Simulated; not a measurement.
For TiC (model structure, started from the CsCl type, Pm-3m, No. 221, 2 atoms in the cell), LDA (PAW) gives:

| Item | Value |
|---|---|
| equilibrium lattice constant a | 2.659 Å |
| cohesive energy | 7.46 eV/atom |

Problem. What does r²SCAN+rVV10 (plane waves, PAW) give for the same quantities?

Solution. 
- lattice constant a: 2.699 Å (goes up by 1.5 %)
- cohesive energy: 6.04 eV/atom (shrinks by 1.42 eV/atom)

Changes are worked out from the printed values.

Cohesive energies are taken against free atoms. The Ti atom was run in a high-spin state (site moment 3.3 μB in LDA, 4.0 μB in r²SCAN+rVV10), while the real atom's ground state is a triplet (3d²4s²).

Unless a cell is named, each level is at its own relaxed cell (LDA 9.40, r²SCAN+rVV10 9.83 Å³/atom).

The program's density-functional and Hartree–Fock values are scalar-relativistic unless marked +SOC, with PAW data made under PBE.

A model structure was made by putting elements into a prototype or built by hand; it is no filed structure, need not be a known phase, and can be a saddle point held by its symmetry.
